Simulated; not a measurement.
Unnamed-code run on SnO2 (R-3m, 3 atoms in the cell): self-consistent single point.

Method: LDA (PW92) with spin-orbit coupling, PAW files made with PBE (plane waves; the unnamed code).

```
CELL_PARAMETERS angstrom
      1.61709     0.93363     4.80059
     -1.61709     0.93363     4.80059
      0.00000    -1.86726     4.80059
ATOMIC_POSITIONS crystal
  Sn 0.50000 0.50000 0.50000
  O  0.23717 0.23717 0.23717
  O  0.76283 0.76283 0.76283
```

Reference input (self-consistent single point, DFT, LDA (PW92), plane waves, PAW files made with PBE): kpoints.mp_grid.grid = 12 12 12; hamiltonian.xc = lda; hamiltonian.pseudopotentials = {kind: paw} (the program's default PAW files); scf.occupations.method = fermi_dirac; scf.occupations.width = 0.01 eV. This run's input differs from it in these lines:

Unnamed-code input:
```diff
@@ -14,3 +14,6 @@
   xc: lda
-  pseudopotentials: { paw: { folder: ./paw }, kind: paw }
+  pseudopotentials: { paw: { folder: ./paw }, kind: paw_fr }
+magnetization:
+  noncollinear: true
+  spin_orbit: true
 scf:
```

Log, with long lists cut:

```
SCF iter   1: F=—  HF=-6991.924467 eV  |F-HF|=—  |Δ(HF+E_count)|=         —  Δρ=5.42e-2  dr2=9.93e-1  dr2_m=0.00e0 (ungated)  ethr=3.10e-3  |M|=0.00e0 ∫|m|=0.00e0 μB  |m|>n=0.0e0 m-floor=0.0e0 τ_xc=0.0e0  β_m=0.30  ⟨swp⟩=7.4  Hψ=16850  notcnv=0
all-band conjugate gradients solve this SCF's bands
preconditioner: auto → none
   [... lines left out ...]
SCF iter   6: F=—  HF=-6991.601503 eV  |F-HF|=—  |Δ(HF+E_count)|=   9.77e-6  Δρ=1.09e-4  dr2=1.62e-6  dr2_m=0.00e0 (ungated)  ethr=8.21e-8  |M|=0.00e0 ∫|m|=0.00e0 μB  |m|>n=0.0e0 m-floor=0.0e0 τ_xc=0.0e0  β_m=0.64  ⟨swp⟩=2.2  Hψ=4989  notcnv=0  defer=602
SCF iter   7: F=-6991.601503 eV  HF=-6991.601503 eV  |F-HF|=1.11e-9  |Δ(HF+E_count)|=   2.98e-8  Δρ=1.03e-5  dr2=2.09e-8  dr2_m=0.00e0 (ungated)  ethr=3.85e-10  |M|=0.00e0 ∫|m|=0.00e0 μB  |m|>n=0.0e0 m-floor=0.0e0 τ_xc=0.0e0  ⟨swp⟩=10.5  Hψ=18442  notcnv=0
SCF 1 converged in 7 iterations: F = -6991.601503 eV  dr2 = 2.09e-8
Magnetization: |M| = 0.0000 μB,  M = (+0.0000, +0.0000, +0.0000) μB
Absolute magnetization: 0.0000 μB (∫|m|)
  site 0: m = (+0.0000, +0.0000, +0.0000) μB, |m| = 0.0000 μB  (R = 0.88 Å)
  site 1: m = (+0.0000, +0.0000, +0.0000) μB, |m| = 0.0000 μB  (R = 0.88 Å)
  site 2: m = (+0.0000, +0.0000, +0.0000) μB, |m| = 0.0000 μB  (R = 0.88 Å)
Free energy (F): -6991.601503 eV
Internal energy: -6991.601503 eV  (E = F + TS)
E sigma→0 (E₀):  -6991.601503 eV
Fermi energy:    6.639416 eV
--- Forces (eV/Å), atoms counted from 1 ---
  atom   1  Sn     0.00000000     0.00000000    -0.00000000
  atom   2  O      0.00000000     0.00000000    -0.69594477
  atom   3  O      0.00000000    -0.00000000     0.69594477
--- Stress (GPa, compression-positive) ---
      -10.328547       0.000000       0.000000
        0.000000     -10.328547       0.000000
        0.000000       0.000000      -7.504960
  P = ⅓ Tr σ = -9.3874 GPa (-93.874 kbar)
  The stress holds the Pulay correction. Without it, at fixed plane waves, as pw.x and ABINIT print it: P = -9.8606 GPa
```

The run converged in 7 iterations. Against the reference run the pressure moves little (-9.35 to -9.39 GPa), the largest force hardly changes (0.695 to 0.696 eV/Å) and the gap on the mesh moves little (1.772 to 1.777 eV).

The starting cell comes from a database of computed structures (which also holds hypothetical and non-ambient phases and stackings), without a prior relaxation at this level. With a pressure of about -9 GPa the cell is away from its equilibrium volume at this level. The unnamed code's pressure includes its estimate of the finite-basis (Pulay) stress.

Cost on one core of a shared machine: roughly 40 s.
